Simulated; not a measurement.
## SiC (zinc blende, 3C), cut as [110] fin, 1.20 nm by 4.34 nm, 6 periods a cell, H-ended

These are PBE, support functions at accuracy medium on the grid of 420 eV (PAW) values and carry that method's errors.

Basis: localised support functions (accuracy medium) on a full density matrix. k-points: zone centre alone; occupations: fixed; spin polarisation not allowed. No spin-orbit coupling.

 The period along the axis is held at the bulk value. One wide face ends in C and the other in Si, both capped with H, so the fin is polar across its thin side and its gap doesn't show confinement alone.

Levels round the gap, from the highest filled one. The participation number counts the atoms that a level spreads over, the last column its weight on the ending.

| level | E (eV) | participation number | weight |
|---|---|---|---|
| filled, level 2201 | -0.41 | 181 | 0.09 |
| filled, level 2202 | -0.41 | 181 | 0.09 |
| filled, level 2203 | -0.32 | 146 | 0.08 |
| filled, level 2204 | -0.16 | 166 | 0.08 |
| filled, level 2205 | -0.16 | 166 | 0.08 |
| filled, level 2206 | -0.15 | 143 | 0.07 |
| filled, level 2207 | 0.00 | 161 | 0.07 |
| filled, level 2208 | 0.00 | 161 | 0.07 |
| empty, level 2209 | 1.06 | 620 | 0.02 |
| empty, level 2210 | 1.23 | 622 | 0.03 |
| empty, level 2211 | 1.47 | 641 | 0.04 |
| empty, level 2212 | 1.50 | 637 | 0.03 |
| empty, level 2213 | 1.53 | 622 | 0.05 |
| empty, level 2214 | 1.58 | 637 | 0.03 |
| empty, level 2215 | 1.60 | 649 | 0.05 |
| empty, level 2216 | 1.67 | 641 | 0.06 |
